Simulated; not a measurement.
The reference is CsH in the CsCl type structure (space group Pm-3m, No. 221; a = 3.813 Å; a model cell, its experimental status unchecked).

The other end (x = 1) is LiH in the CsCl type structure (space group Pm-3m, No. 221; a hypothetical phase, not in the database extracts checked): 7.83 Å³/atom, gap 1.12 eV; this end may not be an ambient phase.

Method: r2SCAN, PAW, 500 eV (no SOC).

Base values:

```
Item        Value
--------  -------
Band gap  3.18 eV
```

One thing is altered: a fraction x = 0.75 of the Cs sites is given to Li, ordered in a cell of 8 atoms (starting symmetry Pmmm) and fully relaxed.

Starting cell:

```yaml
crystal:
  lattice:
    - [-2.94738, 0.00000, 0.00000]
    - [0.00000, -2.94738, -2.94738]
    - [0.00000, -5.89475, 5.89475]
  atoms:
    - { symbol: Li, position: [0.00000, 0.00000, 0.00000] }
    - { symbol: Cs, position: [0.00000, 0.50000, 0.75000] }
    - { symbol: Li, position: [0.00000, 0.00000, 0.50000] }
    - { symbol: Li, position: [0.00000, 0.50000, 0.25000] }
    - { symbol: H, position: [0.50000, 0.50000, 0.00000] }
    - { symbol: H, position: [0.50000, 0.00000, 0.75000] }
    - { symbol: H, position: [0.50000, 0.50000, 0.50000] }
    - { symbol: H, position: [0.50000, 0.00000, 0.25000] }
```

Problem. What does the calculation give for the gap character after the change?

Solution. The gap character (in this cell's own zone, which can be folded) is indirect, U → Y.

Problem. Estimate the effect on the deviation of the volume from the linear.

Solution. The deviation of the volume from the linear (Vegard-type) interpolation is +25.5 %.

Problem. Estimate the effect on the electron mass.

Solution. The electron mass comes out as 1.3 mₑ along a, 0.62 mₑ along b, 0.49 mₑ along c (at Y).

Problem. What happens to the mixing energy?

Solution. The mixing energy is +180 meV/atom (against an end that may be hypothetical).

Problem. How does this affect the band gap?

Solution. The band gap shrinks by 1.995 eV, from 3.18 eV to 1.19 eV.

Each cell is one ordered arrangement of few atoms, which overstates ordering effects compared with a random alloy. Masses are band curvatures over ±0.01 Å⁻¹ around the edge. No phonon test of stability was made. Under x(Li) = 0.75, 8 atoms, Pmmm the cell changed shape so far that it is another structure. k-point labels follow each cell's own Brillouin zone.
